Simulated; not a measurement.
Worked example: self-consistent single point of a (001) slab of YSF (cut from a parent of space group no. 129; 6 atoms in the cell) in the unnamed code.

Method: PBEsol, default PAW files made with PBE (plane waves; the unnamed code).

```yaml
crystal:
  lattice:
    - [3.79185, 0.00000, 0.00000]
    - [0.00000, 3.79185, 0.00000]
    - [0.00000, 0.00000, 18.86339]
  atoms:
    - { symbol: Y, position: [0.00000, 0.50000, 0.58265] }
    - { symbol: Y, position: [0.50000, 0.00000, 0.41735] }
    - { symbol: S, position: [0.00000, 0.50000, 0.37109] }
    - { symbol: S, position: [0.50000, 0.00000, 0.62891] }
    - { symbol: F, position: [0.00000, 0.00000, 0.50000] }
    - { symbol: F, position: [0.50000, 0.50000, 0.50000] }
```

Reference input (self-consistent single point, DFT, PBEsol, plane waves, default PAW files made with PBE): basis.ecutwfc = 30.9 Ry; kpoints.mp_grid.grid = 6 6 1; hamiltonian.xc = pbesol; hamiltonian.pseudopotentials = {kind: paw} (the program's default PAW files); scf.occupations.method = fermi_dirac; scf.occupations.width = 0.0037 Ry. This run's input differs from it in these lines:

Unnamed-code input:
```diff
@@ -13,3 +13,3 @@
 basis:
-  ecutwfc: 30.9 Ry
+  ecutwfc: 21.7 Ry
 kpoints:
```

Output, abridged:

```
SCF iter   1: F=—  HF=-10971.045542 eV  |F-HF|=—  |Δ(HF+E_count)|=         —  Δρ=1.80e-2  dr2=3.62e-1  ethr=1.77e-3  ⟨swp⟩=6.8  Hψ=1500  notcnv=0
all-band conjugate gradients solve this SCF's bands
preconditioner: auto → Resta (q_TF=auto, 2.044 Å⁻¹)
SCF iter   2: F=—  HF=-10970.957325 eV  |F-HF|=—  |Δ(HF+E_count)|=   8.82e-2  Δρ=5.16e-3  dr2=4.84e-2  ethr=7.54e-4  ⟨swp⟩=2.1  Hψ=641  notcnv=0  defer=13
   [... lines left out ...]
SCF iter   5: F=—  HF=-10970.953616 eV  |F-HF|=—  |Δ(HF+E_count)|=   5.30e-5  Δρ=9.46e-5  dr2=3.45e-5  ethr=9.63e-7  ⟨swp⟩=2.0  Hψ=415  notcnv=0  defer=17
SCF iter   6: F=—  HF=-10970.953540 eV  |F-HF|=—  |Δ(HF+E_count)|=   7.63e-5  Δρ=3.01e-5  dr2=1.90e-6  ethr=7.18e-8  ⟨swp⟩=2.7  Hψ=550  notcnv=0  defer=17
SCF iter   7: F=—  HF=-10970.953540 eV  |F-HF|=—  |Δ(HF+E_count)|=   4.99e-7  Δρ=5.36e-6  dr2=1.32e-7  ethr=3.97e-9  ⟨swp⟩=2.1  Hψ=506  notcnv=0  defer=17
SCF iter   8: F=-10970.953540 eV  HF=-10970.953540 eV  |F-HF|=4.18e-11  |Δ(HF+E_count)|=   1.66e-7  Δρ=1.96e-6  dr2=1.07e-8  ethr=2.08e-10  ⟨swp⟩=11.0  Hψ=1384  notcnv=0
SCF 1 converged in 8 iterations: F = -10970.953540 eV  dr2 = 1.07e-8
Free energy (F): -10970.953540 eV
Internal energy: -10970.953540 eV  (E = F + TS)
E sigma→0 (E₀):  -10970.953540 eV
Fermi energy:    0.099800 eV
--- Forces (eV/Å), atoms counted from 1 ---
  atom   1  Y      0.00000000     0.00000000    -0.67140304
  atom   2  Y      0.00000000     0.00000000     0.67140304
  atom   3  S     -0.00000000     0.00000000    -0.27645949
  atom   4  S     -0.00000000     0.00000000     0.27645949
  atom   5  F      0.00000000     0.00000000    -0.00000000
  atom   6  F      0.00000000     0.00000000    -0.00000000
--- Stress (GPa, compression-positive) ---
       -4.426692       0.000000       0.000000
        0.000000      -4.426692       0.000000
        0.000000       0.000000      -0.457551
  P = ⅓ Tr σ = -3.1036 GPa (-31.036 kbar)
  The stress holds the Pulay correction. Without it, at fixed plane waves, as pw.x and ABINIT print it: P = -8.7224 GPa
```

The run converged in 8 iterations. Against the reference run the free energy rises by 258 meV/atom, the largest force goes from 0.661 to 0.671 eV/Å and the gap on the mesh hardly changes (1.795 to 1.798 eV).

The starting cell comes from a database of computed structures (which also holds hypothetical and non-ambient phases and stackings), without a prior relaxation at this level. The slab is cut from that crystal, and its faces are unrelaxed. Its lattice was rescaled by up to half a per cent. Spin polarisation is off, though cut faces can carry moments; a gap of a slab can lie between surface states. The cutoff lies below the one recommended for these files.
